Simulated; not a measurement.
Surface energy of the (100) surface of 3C silicon carbide in its 1x1 cell (cut with top plane Si, bottom plane C), relaxed from an ideal cut (the real face may reconstruct), with unlike faces, outermost plane spacing 1.09 Å in the ideal cut, from a spin-polarised start, worked from total energies, which count from the potentials' own zero.

Level of theory: PBE (plane waves to 420 eV, PAW).

Model: 12-atom slab, C6Si6, 12.0 Å thick at the start, 8x8x1 mesh, Fermi-Dirac 0.025 eV, dipole correction, all atoms relaxed; held to the start's symmetry, so lower structures may exist; spin-polarised from one start with parallel moments (other orders not tried), ending with about 0.7 μB a cell, a value that depends on the mesh; orders that need a larger cell were not tried, no spin-orbit, no U. The slab shows no gap over 0.04 eV on its mesh.

```
quantity                                             value
-------------------------------------------  -------------
slab, C6Si6                                  -5317.1523 eV
bulk cell, CSi, on the slab's in-plane mesh   -887.1598 eV
area of one face                                  9.592 Å²
```

Question: What surface energy follows, as the mean over the slab's two faces?

Answer: the slab holds N = 6 bulk cells, so E(slab) − N·E(bulk) = 5.807 eV. Divided by 2A = 19.18 Å² this is 302.7 meV/Å², and with 1 eV/Å² = 16.02 J/m², γ = 4.85 J/m².
